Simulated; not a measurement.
Start of a relaxation of Cu-slab on ZrN(111), Zr-ended-slab (a run towards one local minimum of the spacing) (layers strained to one cell):

```
CELL_PARAMETERS angstrom
      6.41972     0.00000     0.00000
     -3.20986     5.55964     0.00000
      0.00000     0.00000    34.78700
ATOMIC_POSITIONS crystal
  Zr 0.16667 0.33333 0.25872
  Zr 0.16667 0.83333 0.25872
  Zr 0.66667 0.33333 0.25872
  Zr 0.66667 0.83333 0.25872
  N  0.33333 0.16667 0.29672
  N  0.33333 0.66667 0.29672
  N  0.83333 0.16667 0.29672
  N  0.83333 0.66667 0.29672
  Zr 0.00000 0.00000 0.33473
  Zr 0.00000 0.50000 0.33473
  Zr 0.50000 0.00000 0.33473
  Zr 0.50000 0.50000 0.33473
  N  0.16667 0.33333 0.37274
  N  0.16667 0.83333 0.37274
  N  0.66667 0.33333 0.37274
  N  0.66667 0.83333 0.37274
  Zr 0.33333 0.16667 0.41074
  Zr 0.33333 0.66667 0.41074
  Zr 0.83333 0.16667 0.41074
  Zr 0.83333 0.66667 0.41074
  N  0.00000 0.00000 0.44875
  N  0.00000 0.50000 0.44875
  N  0.50000 0.00000 0.44875
  N  0.50000 0.50000 0.44875
  Zr 0.16667 0.33333 0.48676
  Zr 0.16667 0.83333 0.48676
  Zr 0.66667 0.33333 0.48676
  Zr 0.66667 0.83333 0.48676
  Cu 0.19048 0.23809 0.56354
  Cu 0.33333 0.66667 0.56354
  Cu 0.47619 0.09524 0.56354
  Cu 0.61905 0.52381 0.56354
  Cu 0.76191 0.95238 0.56354
  Cu 0.90476 0.38095 0.56354
  Cu 0.04762 0.80952 0.56354
  Cu 0.38095 0.47619 0.62279
  Cu 0.52381 0.90476 0.62279
  Cu 0.66667 0.33333 0.62279
  Cu 0.80952 0.76191 0.62279
  Cu 0.95238 0.19048 0.62279
  Cu 0.09524 0.61905 0.62279
  Cu 0.23809 0.04762 0.62279
  Cu 0.42857 0.28571 0.68204
  Cu 0.57143 0.71429 0.68204
  Cu 0.71429 0.14286 0.68204
  Cu 0.85714 0.57143 0.68204
  Cu 0.00000 0.00000 0.68204
  Cu 0.14286 0.42857 0.68204
  Cu 0.28572 0.85714 0.68204
  Cu 0.19048 0.23809 0.74129
  Cu 0.33333 0.66667 0.74129
  Cu 0.47619 0.09524 0.74129
  Cu 0.61905 0.52381 0.74129
  Cu 0.76191 0.95238 0.74129
  Cu 0.90476 0.38095 0.74129
  Cu 0.04762 0.80952 0.74129
```

Computed with PBE+D3(BJ) (plane waves to 420 eV, PAW). Spin–orbit coupling is left out. Its k-point mesh 6×6×1, Fermi–Dirac width 0.05 eV. A dipole correction is on.

Held fixed: the whole cell; x and y of atoms 43, 44, 45, 46, 47, 48, 49, 50, 51, 52, 53, 54, 55, 56 are held; free forces relaxed under 0.02 eV/Å.

Task: What does it relax into, and how much energy is released?

Result: The energy falls by 1.511 eV, and the end has space group P3, which the start had and the run cannot lower; the largest move of an atom within the cell is 0.346 Å (Cu30).

```
CELL_PARAMETERS angstrom
      6.41972     0.00000     0.00000
     -3.20986     5.55964     0.00000
      0.00000     0.00000    34.78700
ATOMIC_POSITIONS crystal
  Zr 0.16663 0.33332 0.26377
  Zr 0.16669 0.83337 0.26377
  Zr 0.66667 0.33333 0.26373
  Zr 0.66668 0.83331 0.26377
  N  0.33341 0.16672 0.30018
  N  0.33333 0.66667 0.30021
  N  0.83328 0.16669 0.30018
  N  0.83331 0.66659 0.30018
  Zr 0.00000 0.00000 0.33715
  Zr 0.99991 0.49992 0.33719
  Zr 0.50002 0.00009 0.33719
  Zr 0.50008 0.49998 0.33719
  N  0.16663 0.33316 0.37617
  N  0.16653 0.83337 0.37617
  N  0.66667 0.33333 0.37623
  N  0.66684 0.83347 0.37617
  Zr 0.33262 0.16667 0.41528
  Zr 0.33333 0.66667 0.41531
  Zr 0.83333 0.16595 0.41528
  Zr 0.83405 0.66738 0.41528
  N  0.00000 0.00000 0.45268
  N  0.00066 0.50026 0.45205
  N  0.49960 0.99934 0.45205
  N  0.49974 0.50040 0.45205
  Zr 0.16722 0.33575 0.48889
  Zr 0.16852 0.83278 0.48889
  Zr 0.66667 0.33333 0.48776
  Zr 0.66425 0.83148 0.48889
  Cu 0.19684 0.22972 0.56041
  Cu 0.33333 0.66667 0.55358
  Cu 0.47280 0.08795 0.55425
  Cu 0.61515 0.52720 0.55425
  Cu 0.77028 0.96712 0.56041
  Cu 0.91205 0.38485 0.55425
  Cu 0.03288 0.80316 0.56041
  Cu 0.38236 0.47819 0.61838
  Cu 0.52181 0.90417 0.61838
  Cu 0.66667 0.33333 0.61619
  Cu 0.80618 0.76148 0.62006
  Cu 0.95530 0.19382 0.62006
  Cu 0.09583 0.61764 0.61838
  Cu 0.23852 0.04470 0.62006
  Cu 0.42857 0.28571 0.67888
  Cu 0.57143 0.71429 0.67978
  Cu 0.71429 0.14286 0.67888
  Cu 0.85714 0.57143 0.67888
  Cu 0.00000 0.00000 0.68026
  Cu 0.14286 0.42857 0.67978
  Cu 0.28571 0.85714 0.67978
  Cu 0.19048 0.23810 0.74102
  Cu 0.33333 0.66667 0.74121
  Cu 0.47619 0.09524 0.74036
  Cu 0.61905 0.52381 0.74036
  Cu 0.76190 0.95238 0.74102
  Cu 0.90476 0.38095 0.74036
  Cu 0.04762 0.80952 0.74102
```
